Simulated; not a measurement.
For MgCl₂ (R-3m, No. 166), PBE-D3(BJ) (plane waves, PAW) gives:

```
Property               Value
------------------  --------
lattice constant a   3.624 Å
c axis length       17.617 Å
```

**Question.** What does r²SCAN+rVV10 (PAW) give for the same quantities?

**Answer.** 
- lattice constant a: 3.624 Å (hardly moves)
- lattice parameter c: 17.521 Å (falls by 0.5 %)

Changes are worked out from the printed values.

Unless a cell is named, each level is at its own relaxed cell (PBE-D3(BJ) 22.26, r²SCAN+rVV10 22.14 Å³/atom).

Caveats: the relaxation could not lower the start's symmetry, so the cell can be a saddle point above a distorted one (PBE-D3(BJ), r²SCAN+rVV10). The program's density-functional and Hartree–Fock values are scalar-relativistic unless marked +SOC, with PAW data made under PBE.
